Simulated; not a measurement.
Antifluorite K2O was calculated with RPBE (plane waves, PAW).

Run with plane-wave cutoff 520 eV, 10×10×10 k mesh, Fermi–Dirac smearing 0.01 eV, scalar-relativistic PAW data made under PBE.

Cell (measured lattice):

Space group Fm-3m (No. 225); a = b = c = 6.440 Å, α = β = γ = 90.00°

| atom | site | symmetry | x | y | z |
|---|---|---|---|---|---|
| K | 8c | -43m | 0.2500 | 0.2500 | 0.2500 |
| O | 4a | m-3m | 0.0000 | 0.0000 | 0.0000 |
(The calculation used a cell of 3 atoms; values per cell refer to that cell.)

Problem. Estimate the band gap and smallest direct gap on the k points sampled that the calculation returns.

Solution. 
- band gap = 1.99 eV (indirect)
- smallest direct gap on the k points sampled = 2.44 eV

Note: cell and atoms aren't relaxed at this level (pressure 2.6 GPa).

Computed values are for the static lattice.

Computing time: very roughly 11 core-seconds.

The program is a first-principles code.
